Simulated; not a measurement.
**A computed series for CaBi2: element substitutions**

Start from CaBi2 (space group Cmcm, No. 63; a = 4.736 Å, b = 17.155 Å, c = 4.513 Å; a cell from a computed database, its experimental status unchecked).

Each row replaces one element on all its sites; cell and atoms are relaxed.

All numbers come from DFT with r2SCAN+rVV10, PAW potentials and a 500 eV plane-wave cutoff, spin-orbit coupling left out.

```
case     shortest interatomic distance      density  band gap
-------  -----------------------------  -----------  --------
base                           3.151 Å   8.30 g/cm³      zero
Bi → Ir                        2.726 Å  13.93 g/cm³      zero
Bi → H                         2.180 Å   1.87 g/cm³   2.87 eV
Bi → Pt                        2.840 Å  13.44 g/cm³      zero
```

Stability against distortions was not tested. As relaxed here, CaIr2 and CaPt2 are hypothetical phases, not in the database extracts checked. For CaH2 in this form, whether it has been made was not checked. All final runs are without spin polarisation. CaIr2 and CaPt2 kept the space group but changed shape markedly on relaxing, with b shrinking far more than a or c, and may have left the parent's structure type. CaIr2 has a high density of states at the Fermi level and may be magnetic at this level.
